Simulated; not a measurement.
Start from CaCl2 (space group Pnnm, No. 58; a = 6.197 Å, b = 6.420 Å, c = 4.125 Å).

Now apply this change: every lattice vector is stretched by 1.90 %; the atoms relax in the strained cell.

Levels (PAW): PBEsol (420 eV, scalar-relativistic without spin-orbit coupling); r2SCAN (500 eV, no SOC); HSE06 (420 eV, no SOC).

One geometry, relaxed with PBEsol, under each level:

```tsv
level	band gap	lowest conduction level above the VBM at special points	pressure
PBEsol	5.26 eV	Γ 5.26 eV; T 5.52 eV; S 5.55 eV; U 5.63 eV	-1.40 GPa
r2SCAN	?	?	?
HSE06	6.84 eV	Γ 6.84 eV; T 7.26 eV; S 7.33 eV	–
```

Problem. Give the withheld r2SCAN results.

Solution. 
- r2SCAN, band gap: 5.95 eV
- r2SCAN, lowest conduction level above the VBM at special points: Γ 5.95 eV; T 6.22 eV; S 6.25 eV; U 6.34 eV
- r2SCAN, pressure: -0.56 GPa

Single points use the geometry relaxed with PBEsol. Their cutoffs differ, which shifts pressures a little. No phonon test of stability was made.
